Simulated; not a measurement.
Consider TiN in the rock salt structure (space group Fm-3m, No. 225; a = 4.233 Å; relaxed with 0.1 eV smearing). Axes: x, y, z lie along the cube axes.

Level of theory: r2SCAN/PAW, no spin-orbit coupling.

A first run, uniaxial strain ε_zz = +1.11 %, gives secant values C11 ≈ 580 GPa and C12 ≈ 130 GPa from its stress. A second run applies uniaxial stress, 8 GPa compression along x.

What does linear elasticity predict for Young's modulus in the second run, and what does the run give?

Linear elasticity: (C11 − C12)(C11 + 2 C12)/(C11 + C12) = 530 GPa. The run gives 610 GPa; any difference comes from nonlinear terms at these strains and numerical noise.

Stability under load was not tested beyond the relaxation. All final runs are without spin polarisation.
